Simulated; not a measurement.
Functionals compared on H2O on the (000-1) surface of 4H silicon carbide (H on every top atom; a constructed slab, bottom: 1 H on 1 bottom sites), one in a cell of 33 Å², started at the site 'top H', in the program (plane waves, PAW). The structure was relaxed with PBE; the other rows are single points on it, each with its references at the same level. Cutoff 420 eV (500 eV for r2SCAN). HSE06 used the coarser mesh 3x3x1.

Model: 43-atom slab, 10.8 Å thick at the start with caps and adatoms under the adsorbate (thin: gaps and levels are the slab's own), 4x4x1 mesh, Fermi-Dirac 0.01 eV, dipole correction, 20 atoms held, the rest relaxed; no symmetry held; no spin, no spin-orbit, no U, no dispersion correction. At the end no host atom lies within bonding distance. In PBE it is, or lies within 0.03 eV of, the lowest of the starts that converged. These notes are the PBE run's. Adsorption energies are against H2O(g). A negative adsorption energy means that the adsorbate is more stable on the surface than in its reference.

```
functional  adsorption energy (eV)  rough cost of the single point
----------  ----------------------  ------------------------------
PBE                          -0.05                               –
RPBE                         -0.03        roughly 2.6 core-minutes
r2SCAN                         ___   around 5 core-minutes (rough)
HSE06                        -0.04    very roughly 30 core-minutes
```

**Question.** Complete the blanks.

**Answer.** 
- r2SCAN, adsorption energy (eV): -0.06

The program is an electronic-structure code.
